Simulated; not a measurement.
This concerns the energy change from cell B to cell A (net 1 H added, other atoms rearranged, in a slab cell with nine atoms a plane). Reaction: cell B + 1/2 H2 (gas) → cell A. A negative value means that the right-hand side lies lower.

Cell A: a slab of Cu (fcc, Fm-3m) cut along (111), 39 atoms, hexagonal cell of 7.70 Å (51.3 Å²), symmetry P1 within 0.02 Å, 8.1 Å thick under 17 Å of vacuum, in-plane vectors held at the crystal's; planes from bottom to top: Cu9 × 4 | CuH2, its two faces unlike (dipole correction applied); added, foreign or displaced atoms, above the top plane: CuH2 bound through Cu to 3 Cu at 2.36–2.44 Å, both H also bonded to Cu of the top plane; spin state with PBE: run without spin, k-point mesh 6×6×1.
```yaml
crystal:
  lattice:
    - [7.69821, 0.00000, 0.00000]
    - [3.84911, 6.66685, 0.00000]
    - [0.00000, 0.00000, 25.06778]
  atoms:
    - { symbol: Cu, position: [0.99777, 0.00055, 0.32320] }
    - { symbol: Cu, position: [0.33127, 0.00059, 0.32315] }
    - { symbol: Cu, position: [0.66441, 0.00011, 0.32347] }
    - { symbol: Cu, position: [0.99817, 0.33328, 0.32282] }
    - { symbol: Cu, position: [0.33114, 0.33301, 0.32317] }
    - { symbol: Cu, position: [0.66466, 0.33319, 0.32260] }
    - { symbol: Cu, position: [0.99758, 0.66704, 0.32319] }
    - { symbol: Cu, position: [0.33111, 0.66705, 0.32264] }
    - { symbol: Cu, position: [0.66463, 0.66729, 0.32279] }
    - { symbol: Cu, position: [0.10969, 0.11212, 0.40574] }
    - { symbol: Cu, position: [0.44341, 0.11036, 0.40682] }
    - { symbol: Cu, position: [0.77461, 0.11150, 0.40585] }
    - { symbol: Cu, position: [0.10797, 0.44455, 0.40598] }
    - { symbol: Cu, position: [0.44227, 0.44391, 0.40509] }
    - { symbol: Cu, position: [0.77619, 0.44478, 0.40520] }
    - { symbol: Cu, position: [0.10888, 0.77744, 0.40547] }
    - { symbol: Cu, position: [0.44297, 0.77824, 0.40527] }
    - { symbol: Cu, position: [0.77535, 0.77744, 0.40635] }
    - { symbol: Cu, position: [0.88731, 0.22269, 0.48725] }
    - { symbol: Cu, position: [0.22229, 0.22385, 0.48935] }
    - { symbol: Cu, position: [0.55159, 0.22530, 0.49009] }
    - { symbol: Cu, position: [0.88457, 0.55528, 0.48959] }
    - { symbol: Cu, position: [0.22038, 0.55365, 0.48831] }
    - { symbol: Cu, position: [0.55313, 0.55530, 0.48715] }
    - { symbol: Cu, position: [0.88664, 0.88902, 0.48812] }
    - { symbol: Cu, position: [0.22042, 0.88966, 0.48691] }
    - { symbol: Cu, position: [0.55460, 0.88551, 0.48989] }
    - { symbol: Cu, position: [0.99855, 0.99930, 0.56957] }
    - { symbol: Cu, position: [0.33094, 0.99976, 0.57055] }
    - { symbol: Cu, position: [0.66483, 0.99879, 0.57130] }
    - { symbol: Cu, position: [0.00196, 0.33103, 0.57054] }
    - { symbol: Cu, position: [0.32553, 0.33390, 0.57581] }
    - { symbol: Cu, position: [0.67912, 0.32991, 0.56968] }
    - { symbol: Cu, position: [0.99320, 0.66964, 0.57086] }
    - { symbol: Cu, position: [0.32292, 0.67638, 0.56783] }
    - { symbol: Cu, position: [0.66142, 0.66383, 0.57537] }
    - { symbol: Cu, position: [0.46373, 0.45255, 0.64444] }
    - { symbol: H, position: [0.65031, 0.48973, 0.62748] }
    - { symbol: H, position: [0.29782, 0.38582, 0.64305] }
```

Cell B: a slab of Cu (fcc, Fm-3m) cut along (111), 38 atoms, hexagonal cell of 7.70 Å (51.3 Å²), symmetry P3m1 within 0.02 Å, 9.6 Å thick under 16 Å of vacuum, in-plane vectors held at the crystal's; planes from bottom to top: Cu9 × 4 | Cu | H, its two faces unlike (dipole correction applied); added, foreign or displaced atoms, above the top plane: CuH bound through Cu to 3 Cu at 2.44 Å; spin state with PBE: run without spin, k-point mesh 6×6×1.
```xyz
38
Lattice="7.6982 0.0000 0.0000 3.8491 6.6668 0.0000 0.0000 0.0000 25.7489" Properties=species:S:1:pos:R:3 pbc="T T T"
Cu     0.0007     0.0004     8.0379
Cu     2.5654     0.0004     8.0379
Cu     5.1321    -0.0015     8.0427
Cu     1.2830     2.2215     8.0379
Cu     3.8479     2.2216     8.0394
Cu     6.4164     2.2216     8.0394
Cu     2.5648     4.4453     8.0427
Cu     5.1321     4.4459     8.0394
Cu     7.6995     4.4453     8.0427
Cu     1.2830     0.7408    10.1091
Cu     3.8483     0.7391    10.1111
Cu     6.4160     0.7391    10.1111
Cu     2.5642     2.9632    10.1111
Cu     5.1321     2.9630    10.1060
Cu     7.7001     2.9632    10.1111
Cu     3.8480     5.1869    10.1111
Cu     6.4163     5.1869    10.1111
Cu     8.9813     5.1853    10.1194
Cu     7.6967     1.4824    12.1766
Cu     2.5676     1.4824    12.1766
Cu     5.1321     1.4800    12.1756
Cu     8.9813     3.7045    12.1923
Cu     3.8478     3.7046    12.1756
Cu     6.4165     3.7046    12.1756
Cu    10.2637     5.9258    12.1923
Cu     5.1321     5.9244    12.1766
Cu     7.6988     5.9258    12.1923
Cu     0.0024     0.0014    14.2430
Cu     2.5637     0.0014    14.2430
Cu     5.1321     0.0038    14.2667
Cu     1.2830     2.2195    14.2430
Cu     3.8364     2.2149    14.2494
Cu     6.4279     2.2149    14.2494
Cu     2.5694     4.4427    14.2667
Cu     5.1321     4.4593    14.2494
Cu     7.6949     4.4427    14.2667
Cu     5.1321     2.9630    16.1767
H      5.1321     2.9630    17.6836
```

Reference: an isolated H2 molecule (singlet) in a box of 11 × 11 × 13 Å.

Computed with an electronic-structure code (plane waves, PAW), its PAW set soft_1, cutoff 420 eV, 500 eV for r2SCAN. The structures are at rest with PBE, within the held lattices; other levels are single points on them. Neutral cells; Fermi-Dirac smearing of at most 0.10 eV in the solids, energies taken to zero width. The lattices are those relaxed with PBE, so at other levels the solids can be strained, which adds to the spread. Larger cells are relaxed from a start prepared with the learned potential CHGNet, on a coarser mesh till forces fall under 0.03 eV/Å, which some starts already meet. A dispersion term (D3(BJ), or D4 for r2SCAN) was computed beside these levels and is taken off wherever the name lacks it. Static lattices, no vibrational contributions. No structure search was made; lower ones may exist. No correction for cell size. Cell B has symmetry P3m1 within 0.02 Å and got no random move, so less symmetric positions, which may lie lower, weren't tried.

What is the computed value (r2SCAN)?

-0.77 eV, for cell B + 1/2 H2 (gas) → cell A.

How does the value move with the functional?


```csv
Method,value (eV),less r2SCAN
PBE,-0.60,0.17
```

The levels shown span 0.17 eV, from r2SCAN (-0.77) to PBE (-0.60).

The program is an electronic-structure code.
